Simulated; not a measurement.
Pressure series in In2Ge2O7

Consider In2Ge2O7 (space group C2/m, No. 12; a = 6.654 Å, b = 8.868 Å, c = 4.960 Å, α = γ = 90.00°, β = 102.09°).

Cell and atoms are relaxed at each pressure.

Computed with Kohn–Sham DFT with the PBEsol functional, run with PAW and 420 eV plane waves, no spin-orbit coupling. Band edges are taken from the points of a Γ-centred 5 × 5 × 6 k-mesh; edges between these points are missed, so the pressure at which the gap changes type could shift on a denser mesh.

Computed cases, in order: pressure −2 GPa; 0 GPa (base); pressure 0.7 GPa; pressure 1.5 GPa; pressure 3 GPa; pressure 5 GPa; pressure 7.5 GPa; pressure 10 GPa.

### Question
Between which two neighbouring cases does the gap, as read on this k-mesh, turn between direct and indirect?

### Answer
Between pressure 5 GPa (2.26 eV, direct at Γ) and pressure 7.5 GPa (2.35 eV, indirect, k = (0.200, 0.200, 1/3) in the run's primitive reciprocal basis → Γ). The whole series: pressure −2 GPa: 1.87 eV, direct at Γ; 0 GPa (base): 1.99 eV, direct at Γ; pressure 0.7 GPa: 2.04 eV, direct at Γ; pressure 1.5 GPa: 2.08 eV, direct at Γ; pressure 3 GPa: 2.16 eV, direct at Γ; pressure 5 GPa: 2.26 eV, direct at Γ; pressure 7.5 GPa: 2.35 eV, indirect, k = (0.200, 0.200, 1/3) in the run's primitive reciprocal basis → Γ; pressure 10 GPa: 2.41 eV, indirect, k = (0.200, 0.200, 1/3) in the run's primitive reciprocal basis → Γ.

Load acts through the strain it causes; cell and atoms are relaxed under it. Stability against distortions was not tested. Competing high-pressure phases were not computed.
